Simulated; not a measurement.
Functionals compared on F on the 1x1 (10-10) surface of wurtzite ZnO (cut with top plane O + Zn), one in a 2x1 cell, started at the site 'top Zn #2', in the program (plane waves, PAW). The structure was relaxed with PBE; the other rows are single points on it, each with its references at the same level. Cutoff 420 eV (500 eV for r2SCAN). The points keep PBE's geometry, so the relaxation of a polaron and the settling of charge on one site are left out.

Set-up: 33 atoms, 9.4 Å thick at the start under the adsorbate (thin: gaps and levels are the slab's own); mesh 3x4x1; 0.01 eV smearing; dipole correction on; 16 atoms held, the rest relaxed; start symmetry kept, larger cells not searched; spin-polarised, ending with about 0.5 μB a cell, a value that depends on the mesh; orders that need a larger cell were not tried, no spin-orbit, no U, no dispersion correction. The slab shows no gap on its mesh. At the end it is bonded to 2 Zn. In PBE it is, or lies within 0.03 eV of, the lowest of the starts that converged. These notes are the PBE run's. RPBE: The program's check for a lower electronic state was not made. r2SCAN: The program's check for a lower electronic state was not made. Adsorption energies are against ½ F2(g). A negative adsorption energy means that the adsorbate is more stable on the surface than in its reference.

| functional | adsorption energy (eV) | work function of the top face (eV) | rough cost of the single point |
|---|---|---|---|
| PBE | -1.54 | 7.31 | – |
| RPBE | ? | ? | roughly 4 core-minutes |
| r2SCAN | -1.64 | 7.57 | about 11 core-minutes (a rough figure) |

Q: What belongs in the gaps?

A: 
- RPBE, adsorption energy (eV): -1.48
- RPBE, work function of the top face (eV): 7.15

The program is a quantum-chemistry and plane-wave code.
